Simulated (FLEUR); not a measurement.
Refining one setting for TiS2 (P-3m1, 3 atoms in the cell)

```
TiS2
1.0
    1.67158    -2.89527     0.00000
    1.67158     2.89527     0.00000
    0.00000     0.00000     5.58828
Ti S
1 2
Direct
  0.00000   0.00000   0.00000
  0.33333   0.66667   0.25000
  0.66667   0.33333   0.75000
```

Level of theory: PBE, all-electron FLAPW (FLEUR), scalar-relativistic valence.

The starting cell has typed, rounded lattice constants, without a prior relaxation at this level. Its lattice was rescaled by a random factor within 2.5 % of one. Spin polarisation is off, so a magnetic state, if there is one, cannot be reached. Values depend on the basis (sphere radii, cutoffs, local orbitals), which need not be converged.

Held fixed: Kmax = 4 1/bohr; GmaxXC = 16 1/bohr; xcFunctional = pbe; jspins = 1; l_soc = F; mode = hist; fermiSmearingEnergy = 0.00367493 Htr; Gmax = 16 1/bohr; numbands = 0; maxIterBroyd = 15; imix = Anderson; alpha = 0.05; precondParam = 0; minDistance = 1e-05 me/bohr^3; ctail = T; kcrel = 0; coretail_lmax = 0; theta = 0.

One setting was refined from run 1 to run 13; energies are per atom, relative to the last run.

| run | ΔF (meV/atom) | largest force (eV/Å) | basis size |
|---|---|---|---|
| 1 | 3923.5 | 3.814 | 379 |
| 2 | 394.3 | 0.560 | 402 |
| 3 | 102.3 | 0.542 | 402 |
| 4 | 38.2 | 0.660 | 402 |
| 5 | 38.3 | 0.660 | 402 |
| 6 | 15.8 | 0.625 | 402 |
| 7 | 6.1 | 0.603 | 402 |
| 8 | 0.42 | 0.590 | 402 |
| 9 | -0.19 | 0.587 | 403 |
| 10 | -0.32 | 0.580 | 404 |
| 11 | -0.22 | 0.576 | 407 |
| 12 | -0.09 | 0.574 | 407 |
| 13 | 0.00 | 0.574 | 403 |

### Question
Which keyword was swept?

### Answer
One answer among several that fit: kpt_div, over 1 1 1, 2 2 1, 3 3 2, 4 4 2, 4 4 3, 5 5 3, 6 6 4, 8 8 4, 9 9 5, 11 11 6, 13 13 7, 15 15 8, 18 18 9 (with kpt_gamma moved along).
